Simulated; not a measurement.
```yaml
crystal:
  lattice:
    - [-0.05387, -0.00746, 7.22900]
    - [7.47426, -0.02319, -0.05539]
    - [-0.03233, 10.35011, -0.01063]
  atoms:
    - { symbol: Ba, position: [0.01809, 0.06529, 0.24115] }
    - { symbol: Ba, position: [0.97531, 0.93761, 0.75834] }
    - { symbol: Ba, position: [0.51714, 0.43004, 0.75107] }
    - { symbol: Ba, position: [0.49572, 0.56409, 0.24758] }
    - { symbol: Zr, position: [0.51696, 0.01328, 0.00092] }
    - { symbol: Zr, position: [0.01201, 0.52055, 0.00878] }
    - { symbol: Zr, position: [0.99430, 0.50812, 0.49181] }
    - { symbol: Zr, position: [0.49670, 0.00819, 0.50109] }
    - { symbol: Se, position: [0.57181, 0.99463, 0.25032] }
    - { symbol: Se, position: [0.42252, 0.99320, 0.75163] }
    - { symbol: Se, position: [0.06768, 0.50523, 0.75095] }
    - { symbol: S, position: [0.92870, 0.48061, 0.24851] }
    - { symbol: S, position: [0.78912, 0.20681, 0.96433] }
    - { symbol: S, position: [0.20772, 0.78869, 0.04179] }
    - { symbol: Se, position: [0.29216, 0.29119, 0.03630] }
    - { symbol: Se, position: [0.70059, 0.70145, 0.96676] }
    - { symbol: Se, position: [0.69538, 0.69839, 0.53405] }
    - { symbol: Se, position: [0.29816, 0.29823, 0.46113] }
    - { symbol: Se, position: [0.19763, 0.79708, 0.45625] }
    - { symbol: Se, position: [0.80230, 0.19733, 0.53725] }
```

Values marked by level come from PBE (plane waves to 420 eV, PAW); PBE with spin-orbit coupling (plane waves to 420 eV, PAW); HSE06 (plane waves to 420 eV, PAW). Geometries and values that name no level are of the first. Values not marked SOC have no spin–orbit coupling; PBE gaps are too small against experiment. Its k-point mesh 3×3×2, Fermi–Dirac width 0.01 eV. HSE06 ran on meshes of its own (2×2×2); its edges and gaps are taken over the mesh and over extra points off it, mostly where PBE has its edges.

Task: Give the composition and order of this alloy cell, and its volume, bond lengths and gap.

Result: A 20-atom cell of BaZr(S,Se)3 started in the GdFeO3-type perovskite structure, site fractions S 0.250, Se 0.750, short-range order -0.11 in the first shell of the mixed sites (0 is random, a negative value favours unlike neighbours), space group P1 at the end.
| Property | Value |
|---|---|
| volume per atom | 27.96 Å³ |
| Ba–Se bonds | 3.462 Å on average, from 3.254 to 4.046 (27) |
| Ba–Zr bonds | 4.383 Å on average, from 4.061 to 4.716 (25) |
| Se–Zr bonds | 2.682 Å on average, from 2.616 to 2.766 (18) |
| Ba–S bonds | 3.344 Å on average, from 3.181 to 3.570 (8) |
| check of the structure type | not passed: over a tenth of the atoms count other neighbours than the ideal type within 1.2 times their shortest bond (scaled by covalent radii), so no mixing enthalpy is given |
| PBE gap over the mesh and listed points off it | 0.85 eV |
| HSE06 gap (2×2×2 mesh) | 1.51 eV |
| PBE+SOC gap over the mesh and listed points off it | 0.73 eV |
